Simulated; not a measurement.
## Response to strain in BAs

Base system: BAs in the zinc blende structure (space group F-43m, No. 216).

```yaml
crystal:
  lattice:
    - [0.00000, 2.40463, 2.40463]
    - [2.40463, 0.00000, 2.40463]
    - [2.40463, 2.40463, 0.00000]
  atoms:
    - { symbol: B, position: [0.00000, 0.00000, 0.00000] }
    - { symbol: As, position: [0.25000, 0.25000, 0.25000] }
```

Cartesian axes are those of the cell as printed.

Strains are applied to the cell and any free atomic positions relax.

Method: PBE, PAW, cutoff 420 eV, no spin-orbit coupling.

Notes on the quantities. energy relative to the base: free energy F.

```csv
change,energy relative to the base,band gap,volume per atom
base,0 meV/atom,1.21 eV,13.90 Å³
uniaxial strain ε_zz = −3.00 %,+11 meV/atom,0.72 eV,13.49 Å³
uniaxial strain ε_zz = −2.50 %,+7.4 meV/atom,0.80 eV,13.56 Å³
uniaxial strain ε_zz = −2.00 %,(withheld),(withheld),13.63 Å³
uniaxial strain ε_zz = +0.50 %,+0.3 meV/atom,1.18 eV,13.97 Å³
uniaxial strain ε_zz = +1.00 %,+1.2 meV/atom,1.15 eV,14.04 Å³
uniaxial strain ε_zz = +1.50 %,+2.6 meV/atom,1.11 eV,14.11 Å³
uniaxial strain ε_zz = +2.00 %,+4.6 meV/atom,1.08 eV,14.18 Å³
uniaxial strain ε_zz = +2.50 %,+7.1 meV/atom,1.05 eV,14.25 Å³
uniaxial strain ε_zz = +3.00 %,+10 meV/atom,1.02 eV,14.32 Å³
```

Problem. Fill in the withheld entries from the trend.

Solution. 
- uniaxial strain ε_zz = −2.00 %, energy relative to the base: +4.7 meV/atom
- uniaxial strain ε_zz = −2.00 %, band gap: 0.88 eV

Whether these cells are dynamically stable was not tested.
